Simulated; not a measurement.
A 65-atom cell of Zn on the B site + 1 H in zinc-blende BN, charge 0, off equilibrium (a step of a relaxation). Method: PBE, PAW (plane waves to 420 eV). 2×2×2 shifted k-points, no spin polarisation. The relaxation began from host sites, with small random moves. Other starts of this defect can end lower.

```
65
Lattice="7.250 0.000 0.000 0.000 0.000 -7.250 0.000 7.250 0.000" Properties=species:S:1:pos:R:3 pbc="T T T"
Zn    -0.235     0.281     0.222
B     -0.035     1.830    -1.815
B      1.849     1.863     0.038
B      1.835     0.012    -1.864
N      0.914     2.741    -0.883
N      0.918     0.887    -2.686
N      2.704     0.917    -0.906
N      2.714     2.720    -2.724
B      0.044     3.623     0.001
B      0.006     5.390    -1.875
B      1.864     5.393    -0.049
B      1.815     3.605    -1.810
N      1.119     6.136    -1.071
N      0.912     4.492    -2.750
N      2.753     4.476    -0.921
N      2.752     6.317    -2.743
B     -0.020    -0.030    -3.614
B      0.043     1.884    -5.367
B      1.825     1.808    -3.625
B      1.840     0.003    -5.393
N      0.926     2.729    -4.510
N      0.964     1.016    -6.259
N      2.726     0.920    -4.507
N      2.741     2.726    -6.338
B     -0.023     3.617    -3.615
B     -0.006     5.413    -5.386
B      1.822     5.440    -3.650
B      1.824     3.626    -5.431
N      0.914     6.331    -4.521
N      0.919     4.529    -6.348
N      2.719     4.528    -4.532
N      2.735     6.339    -6.345
B      3.638    -0.013     0.014
B      3.608     1.808    -1.816
B      5.415     1.846    -0.026
B      5.401    -0.002    -1.852
N      4.524     2.757    -0.929
N      4.516     0.925    -2.737
N      6.267     1.024    -0.958
N      6.325     2.743    -2.735
B      3.643     3.628    -0.014
B      3.637     5.438    -1.835
B      5.392     5.413     0.029
B      5.440     3.631    -1.822
N      4.524     6.343    -0.900
N      4.532     4.532    -2.722
N      6.358     4.547    -0.918
N      6.376     6.335    -2.714
B      3.641     0.010    -3.617
B      3.641     1.811    -5.440
B      5.414     1.807    -3.626
B      5.425    -0.042    -5.397
N      4.525     2.721    -4.539
N      4.524     0.912    -6.348
N      6.357     0.903    -4.499
N      6.353     2.731    -6.317
B      3.627     3.626    -3.628
B      3.609     5.441    -5.439
B      5.428     5.428    -3.629
B      5.446     3.616    -5.436
N      4.518     6.306    -4.500
N      4.514     4.508    -6.352
N      6.329     4.499    -4.509
N      6.236     6.263    -6.215
H      0.496    -0.575    -0.546
```

Question: Which atoms (counted from 1) feel the largest forces, and how much energy is released by the end of this relaxation?

Answer: 
| atom | Fx | Fy | Fz | size (eV/Å) |
|---|---|---|---|---|
| N39 | -5.20 | 3.27 | -8.94 | 10.85 |
| N22 | 8.04 | 3.37 | 4.85 | 9.98 |
| N64 | -1.49 | -4.76 | 1.41 | 5.18 |
| Zn1 | -1.35 | -2.83 | 3.11 | 4.41 |
| B11 | 1.08 | -1.18 | 1.51 | 2.20 |
| N13 | -1.18 | 1.07 | -1.25 | 2.03 |
Relaxation lowers the energy by 2.86 eV.
